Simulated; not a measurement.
A periodic model of liquid or glassy (it is in mid-quench) carbon (C150): The frame is taken from the quench, at a set temperature of 2025 K (mean kinetic temperature of the ramp that ends there 2717 K), run with the CHGNet potential and a short-range wall. The volume is set by the preparation, not predicted. It is a model cell: composition and starting density were chosen by hand, and all elements were melted together. Levels lie close to the Fermi energy in this frame, and no moments were tried. The stretch lasted under a few ps.

```
C
1.0
   10.76267     0.00000     0.00000
    0.00000    10.76267     0.00000
    0.00000     0.00000    10.76267
C
150
Cartesian
  6.88098   4.45192   2.46436
  7.55700   6.37290   3.76395
  2.24759   9.07353   0.45951
  5.88490  10.11062   6.58968
  5.84241   1.00458  10.32433
  2.53497   1.30713   1.67795
  9.06174   7.30434   1.31604
  2.05314   9.36940   3.54007
  3.59799   0.70443   0.90033
  3.11800   8.29083   6.05765
  8.28287   5.60012  10.70136
  3.85212   5.85626   8.87892
  3.17593   5.91997   6.91236
  4.59777  10.28890   7.17672
  2.32646   0.82035   7.89833
  1.60964   8.10167   4.08582
  9.07394   4.58870  10.15862
  0.41812   3.80391   7.70402
  3.91819   9.36819   5.24564
  1.38220   3.64070   4.18701
  8.73802   9.99738   4.88565
  0.54339   2.40473   7.89490
  7.01976   9.67432   7.51155
  9.32448   2.90778   6.29442
  1.64607   0.63640   2.45692
  4.43990   3.48808   1.73869
 10.18335   8.26820   8.78792
  8.82096   0.70133   2.03546
 10.05407   4.29228   0.40284
 10.63062   0.55227   4.00003
  5.63553   9.25857   0.67979
  0.14305  10.24507   1.91428
  1.39914   9.94818   2.62643
  5.46323   6.92425   1.10699
  1.87595   2.17969   4.23161
  1.29973   5.72765   4.94651
 10.36720   5.14583   3.75822
  0.38491  10.35028   0.33076
  8.11068   0.90737   4.18892
  1.36998  10.57952   7.93865
  7.97193   2.75935   6.76601
  5.44967   4.72719   1.93752
  0.12514   0.80781  10.57404
  8.80248   3.03845   1.80961
  9.94409   8.60768   3.61969
  3.48698   5.94227   1.69613
  0.33473   7.43194   6.70460
  5.74997  10.16602   3.20409
  3.63048   0.49633   3.95444
  7.69539   9.02313   4.38513
 10.04325   0.30119   2.61289
  4.34415   6.11240   6.37423
  7.47500   3.31964   1.74557
  7.01746   1.76975   6.26515
  0.25313   7.54770   3.94005
  0.34570   8.40710   7.74200
  7.86957   5.49853   2.47549
  1.07445   1.30881   3.56250
  5.50734   9.18720   9.94308
  8.57081   6.84136   6.47790
  1.45705   6.83052   1.01928
  9.55906   4.03065   1.87218
  8.15625   9.97164   9.44302
  5.92197   2.38837   6.75356
  5.40955   6.76428   7.00975
  8.21574   1.67178  10.42542
  0.98591   9.11182   0.29342
  4.84869   1.24458   0.45322
  2.14461   4.57659   4.45425
  1.59228   8.97907   7.78241
  5.90458   1.53229   3.96368
  1.85923   6.39830   5.93384
  4.94536   0.45167   3.64001
  8.72858   8.88404   8.50869
  5.46120   9.60442   5.39679
  7.91566   7.73044   3.47145
  7.88421   8.73262   7.23729
  5.49165   7.67598   9.55785
  2.93963   6.89791   0.98636
  4.61915   7.02365   8.47642
  6.69705  10.33314   2.30871
  6.96867   1.39892   4.76483
  9.96442   9.86865   4.25517
  5.17521   2.31770   1.38299
 10.63635   1.82189   0.72111
  4.41208   4.64056   9.47708
 10.19229   1.42709   8.06535
  9.06874   8.34430   0.28888
  4.48441   5.06001   5.27475
  2.38360   2.45545   0.96661
  9.11658   1.82503   0.89543
 10.70963   3.83420   4.31134
  3.97016   0.96214   7.63535
 10.20404   7.71117  10.09663
  3.55198   4.34059   4.47568
  4.90634   5.94812   1.99738
  6.34181   9.61098   4.43198
  7.81494   0.14829   2.78533
  8.87434   4.24802   8.68963
  3.77642   3.62447   8.81147
  8.45441   6.24153   1.20724
  0.34043   6.24083   3.93990
  4.05504   2.95340   4.00308
  3.17263   1.78747   4.31992
  8.75094   0.49530   9.49065
  6.65833   6.07879   4.88424
  9.33515   1.81316   4.22391
  4.70884   2.16110   7.39791
  7.56746   7.58093   6.56134
  1.65659   4.52606   8.18201
  8.94470   7.93431   2.56033
  4.97034   3.11878   8.25101
  4.69789   8.36342   1.18196
  6.61846   2.54126   1.24629
  3.29853   8.33481   0.76291
  0.08484   0.09538   7.93676
  2.54802   4.97120   1.46872
  6.00663   3.94585   3.86781
  6.98663   5.81564  10.03956
  3.13624  10.26092  10.45792
  3.16626   3.66062   1.15124
  9.63107   3.08742   4.96219
  5.68551   5.02282   4.70755
  2.37074   3.47331   8.63096
  1.79655   2.03834   8.22786
  0.64643   4.16244   0.53226
 10.09289   0.83497   9.23363
  6.33211   3.58553   8.64797
  4.27009   9.78275   9.50806
  5.91888   4.68481   9.48653
  5.95000   6.79449  10.57816
  3.31616   9.85169   4.13631
  7.04055   9.59604   0.94826
  6.56098   6.71338   6.07736
  4.11926   9.58929   7.98977
  5.75198  10.55184   9.29742
  2.90961   8.78823   7.49838
  2.27455   7.67148   5.25869
  8.07488   9.31292   0.12784
  5.60479   2.79156   3.90838
  1.23082   5.32730   1.10653
  9.91257   6.93973   6.35126
  9.30102   5.11097   2.77332
  6.92065   1.74554   0.04620
  7.74639   3.61835   8.03865
  0.64997   7.75365   0.47518
  9.81636   3.74275   7.46145
  6.94232  10.40640   8.80070
  0.88218   2.82415   0.97589
  2.68340   5.49959   8.16905
```

Method: PBE-D3(BJ), scalar-relativistic without spin-orbit coupling (plane waves to 420 eV, PAW). Sampling: one k-point at (1/4, 1/4, 1/4); Fermi-Dirac width 0.1 eV; no spin polarisation. One k-point is coarse where levels lie close to the Fermi energy, as here: forces can move by some tenths of an eV/Å on a denser mesh.

Q: What static pressure (without the ions' kinetic part) does the frame have on this sampling and cutoff?

A: 14.81 GPa

Q: What forces act on the atoms?

A: 
```csv
atom,Fx,Fy,Fz
C1,-2.33,-2.30,-0.58
C2,-1.62,3.34,-1.36
C3,8.33,7.29,-3.74
C4,1.39,-2.43,2.65
C5,-1.08,-2.76,-1.35
C6,3.34,-3.03,-2.23
C7,2.70,10.02,2.82
C8,2.58,-5.26,5.38
C9,0.20,-4.49,-5.99
C10,4.25,5.62,1.04
C11,-5.26,-0.96,-2.86
C12,0.14,-2.02,3.63
C13,-11.65,0.44,0.58
C14,5.12,15.14,-8.14
C15,5.59,1.80,0.60
C16,0.12,1.10,1.69
C17,1.92,0.37,-0.39
C18,1.37,0.24,-0.24
C19,2.09,-1.87,1.65
C20,-6.34,-11.58,0.03
C21,-2.41,-0.93,-2.39
C22,-1.43,0.35,-0.28
C23,-6.80,7.13,-1.51
C24,-2.24,4.24,3.58
C25,1.08,-0.12,0.60
C26,2.91,1.09,-1.47
C27,-4.66,0.86,2.44
C28,2.74,0.62,-2.11
C29,-3.54,0.50,-1.37
C30,-3.62,2.86,-1.70
C31,3.14,0.06,-3.07
C32,1.66,0.24,-2.16
C33,-2.02,5.10,-4.44
C34,-1.01,3.84,0.60
C35,-1.57,4.04,0.64
C36,2.25,-2.99,-3.42
C37,-4.17,-1.09,-1.55
C38,-2.37,0.70,3.30
C39,2.12,-2.13,0.23
C40,3.20,-5.02,-0.58
C41,0.98,-0.93,2.03
C42,-0.07,-4.10,1.56
C43,0.25,-2.75,-1.93
C44,-4.22,-7.64,-2.05
C45,3.50,-3.97,-2.77
C46,2.76,-0.02,1.75
C47,-1.04,-2.22,0.89
C48,-2.17,-4.64,4.44
C49,2.69,-0.20,-0.48
C50,0.29,0.55,1.04
C51,0.39,-0.89,-0.63
C52,3.37,-2.07,-3.56
C53,0.70,3.27,5.17
C54,0.19,3.46,-2.39
C55,-0.13,7.44,-2.54
C56,2.13,-4.10,-2.78
C57,1.51,3.88,4.58
C58,-2.29,-4.01,0.21
C59,-1.87,-3.95,1.77
C60,13.14,-3.23,-1.55
C61,-0.08,-4.32,-2.18
C62,5.25,6.49,-1.37
C63,0.61,-2.67,1.01
C64,-4.48,-3.71,-1.47
C65,-3.20,-2.01,-0.63
C66,2.59,-4.19,-0.92
C67,-1.82,-2.99,-1.53
C68,-4.37,1.86,4.04
C69,5.27,6.76,2.24
C70,0.84,6.49,2.79
C71,-2.54,-2.59,-0.77
C72,1.40,2.64,2.87
C73,0.68,3.54,-0.63
C74,2.65,-1.03,-1.67
C75,-3.67,-0.43,3.73
C76,-0.34,-0.34,3.30
C77,2.54,0.52,5.61
C78,-0.61,0.82,-1.67
C79,-4.99,7.51,0.56
C80,5.64,2.00,0.20
C81,6.91,-0.87,-5.92
C82,3.49,-1.35,4.60
C83,-0.06,1.19,1.77
C84,2.64,2.16,-1.04
C85,-0.79,2.52,-0.21
C86,2.07,6.66,1.26
C87,5.62,3.11,-6.83
C88,1.32,-2.19,-2.54
C89,-1.39,2.89,0.87
C90,-4.98,4.72,1.73
C91,0.73,0.78,1.21
C92,0.88,1.57,-0.81
C93,-2.99,-3.15,-2.73
C94,-0.96,3.50,1.16
C95,-1.02,-2.20,1.21
C96,-1.58,0.04,-2.66
C97,1.78,-2.49,-6.74
C98,0.88,4.57,0.71
C99,0.50,-2.96,-4.44
C100,2.18,-1.34,2.32
C101,-4.94,-8.72,-0.60
C102,1.29,-3.66,3.64
C103,-0.55,1.10,2.62
C104,1.80,3.08,-1.20
C105,-1.19,3.89,3.43
C106,-0.54,-1.98,-2.62
C107,0.77,-2.26,0.46
C108,2.38,-4.81,-4.42
C109,-1.37,0.66,-1.55
C110,-2.91,-1.95,0.99
C111,1.09,3.31,4.64
C112,-0.68,1.09,3.24
C113,-0.84,-0.57,-0.17
C114,-6.20,-6.60,-5.50
C115,4.24,-7.11,2.99
C116,-6.54,2.53,2.37
C117,1.52,-6.06,-0.17
C118,7.89,10.46,-1.87
C119,-4.70,-2.00,1.52
C120,1.29,1.69,2.92
C121,-0.76,0.74,2.34
C122,1.36,-4.06,-2.07
C123,3.91,-0.30,-1.15
C124,3.43,-6.22,-0.54
C125,2.44,4.30,1.16
C126,-0.02,1.21,2.21
C127,1.12,-4.53,3.66
C128,-0.20,2.72,0.32
C129,-1.24,2.15,-2.20
C130,3.03,-0.15,0.00
C131,2.51,-0.45,0.54
C132,-4.27,1.30,-1.09
C133,-7.68,0.72,5.75
C134,-3.32,3.98,4.09
C135,-12.04,-13.23,12.84
C136,-4.45,5.43,7.31
C137,2.74,-2.07,-3.01
C138,-2.47,-1.73,-1.02
C139,3.88,-1.05,-2.34
C140,-9.87,-4.10,0.78
C141,2.80,0.63,-0.92
C142,-4.25,-0.83,1.11
C143,0.19,-2.61,-0.32
C144,0.95,-0.30,0.14
C145,-3.42,-2.10,0.66
C146,-4.47,0.14,-3.56
C147,-0.70,4.41,2.07
C148,5.14,-3.77,-8.38
C149,2.40,-1.22,-2.59
C150,0.66,5.48,-4.19
```
(forces in eV/Å)
